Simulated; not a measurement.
A calculation on ZrSi2 (Cmcm, No. 63) returned equilibrium volume per atom 16.54 Å³/atom, formation enthalpy -0.706 eV/atom.

For reference: formation enthalpy -0.625 ± 0.02 eV/atom (measured, 298 K, copied from a table, unchecked, no zero-point or thermal correction; as tabulated in Wang et al. (2021), doi:10.1038/s41598-021-94550-5).

Problem. Which level of theory produced these numbers?
A. LDA
B. HSE06
C. revPBE
D. PBEsol

Solution. B, HSE06

The others give: revPBE 17.01 Å³/atom, -0.639 eV/atom; PBEsol 16.31 Å³/atom, -0.761 eV/atom; LDA 16.02 Å³/atom, -0.761 eV/atom.

Unless a cell is named, each level is at its own relaxed cell (HSE06 16.54, LDA 16.02, PBEsol 16.31, revPBE 17.01 Å³/atom).

Caveats: exact exchange on metals is sensitive to the k mesh and can open a false gap (HSE06); the relaxation could not lower the start's symmetry, so the cell can be a saddle point above a distorted one (revPBE, PBEsol, LDA, HSE06); the run warned that the count of filled bands differs between k points (HSE06). The program's density-functional and Hartree–Fock values are scalar-relativistic unless marked +SOC, with PAW data made under PBE.
